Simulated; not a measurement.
Effective masses and thermopower of BaTiO3 (Pm-3m)

Input:

```
BaTiO3
1.0
    3.96987     0.00000     0.00000
    0.00000     3.96987     0.00000
    0.00000     0.00000     3.96987
Ba Ti O
1 1 3
Cartesian
  1.98493   1.98493   1.98493
  0.00000   0.00000   0.00000
  1.98493   0.00000   0.00000
  0.00000   1.98493   0.00000
  0.00000   0.00000   1.98493
```

Computed with PBEsol with spin-orbit coupling, rigid bands (plane waves, PAW). Condition of this run: spin-orbit coupling switched on. How the cell was made: cell and atoms relaxed with PBEsol.

```yaml
band_gap: 1.80 eV
electron conductivity mass (300 K, dilute): 0.69 mₑ
hole conductivity mass (300 K, dilute): 1.87 mₑ
effective density of states N_c (300 K): 6.7e19 cm⁻³
effective density of states N_v (300 K): 3.4e20 cm⁻³
density_of_states_mass_electrons: 1.92 mₑ
density_of_states_mass_holes: 5.7 mₑ
Seebeck coefficient, n-type 1e19 cm⁻³, 300 K: -405 μV/K
Seebeck coefficient, p-type 1e19 cm⁻³, 300 K: 549 μV/K
```

Rigid bands; masses and Seebeck coefficients take one relaxation time τ for all states and one kind of carrier; polarons and phonon drag are left out.

BaTiO3 (Pm-3m) is not the form stable at room temperature and pressure; it is a metastable, high-pressure, high- or low-temperature or hypothetical form.
